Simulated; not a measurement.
**SnTe: strain along the normal**

SnTe (rock salt, Fm-3m, 32.911 Å³/atom at rest) under an equal strain ε in the (111) plane with the normal axis free, as in a coherent film. PBE in a plane-wave DFT program (PAW, default set), 420 eV, 13×13×13 Γ-centred mesh, Fermi-Dirac smearing 0.05 eV; ions are relaxed within the symmetry of each cell.

Here s stands for strain and y for normal strain.

| strain (%) | normal strain (%) |
|---|---|
| -2.50 | ? |
| -1.25 | 1.20 |
| -0.83 | 0.79 |
| -0.42 | 0.40 |
| 0.00 | 0.00 |
| 0.42 | -0.38 |
| 0.83 | -0.77 |
| 1.25 | -1.17 |

Question: Using a straight line, estimate the missing y at s = -2.50 from the other rows, showing the fit.

Answer: Means: s 0, y 0.010. About the means, the sum of products is -4.5849 and the sum of squares of s is 4.8556; the slope is their ratio. Least squares gives y = 0.010 - 0.9442·s. Residuals (row less fit): 0.010, -0.004, -0.007, -0.010, 0.007, 0.004, 0.000; standard error 0.008 (degrees of freedom: 5). The slope, -0.94 ± 0.00, is the elastic response of the normal axis. At the withheld row, y = 0.010 - 0.9442 × (-2.50) = 2.370%. The calculation gives 2.44%, 0.070% above the prediction (1.9 % of the range of y in the table). The row lies outside the fitted rows, so this is an extrapolation. From the scatter of the fitted rows alone, a prediction at this place has a standard error of 0.012%, so the miss is 5.8 times that.

One order more, fitted to all 13 runs of the series, follows each within 0.01, so the miss is the next term of a smooth law. This level leaves no gap over 0.05 eV at strain -2.50, -1.25, -0.83, -0.42, 0.42, 0.83, 1.25, where the mesh may be coarse. SnTe stands in this structure, which distorts at low temperature. Rows are the converged runs of the series near zero and its far end; series whose fitted rows scatter by over a few per cent of the range, as at a crossing or softening among them, aren't shown in this form. Most that stay on the fit to the last digits aren't either.
